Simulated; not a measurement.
Cu on the 1x1 (110) surface of bcc Mo, one in a 1x1 cell, energies for each (7.1 Å²). Energies are against an atom of fcc Cu, without zero-point or thermal terms; each row is named by its start.

All values below come from PBE (plane waves to 420 eV, PAW).

Model: slab of 4 Mo atoms, 6.5 Å thick at the start under the adsorbate (thin: gaps and levels are the slab's own), 12x12x1 mesh, Fermi-Dirac 0.1 eV, dipole correction, 2 atoms held, the rest relaxed; each run with such symmetry as its start has; no spin, no spin-orbit, no U, no dispersion correction.

A negative adsorption energy means that the adsorbate is more stable on the surface than in its reference. Heights count from the host atoms within 0.3 Å of the top one. "Bonded to" counts neighbours by a loose distance cutoff: where it gives 4 Mo, two are nearest and the other two clearly farther away.

| starting site | E_ads (eV) | height (Å) | nearest host atom (Å) | bonded to | Δ work function (eV) | lateral drift (Å) |
|---|---|---|---|---|---|---|
| top Mo | 0.38 | 2.51 | Mo 2.51 | Mo | -0.44 | 0.0 |
| hollow Mo-Mo-Mo | -0.25 | 2.05 | Mo 2.59 | 4 Mo | -0.30 | 0.5 |
| bridge Mo-Mo (span 2.7 Å) | 0.01 | 2.23 | Mo 2.62 | 4 Mo | -0.44 | 0.0 |
| bridge Mo-Mo (span 3.2 Å) | -0.25 | 2.05 | Mo 2.59 | 4 Mo | -0.30 | 0.0 |
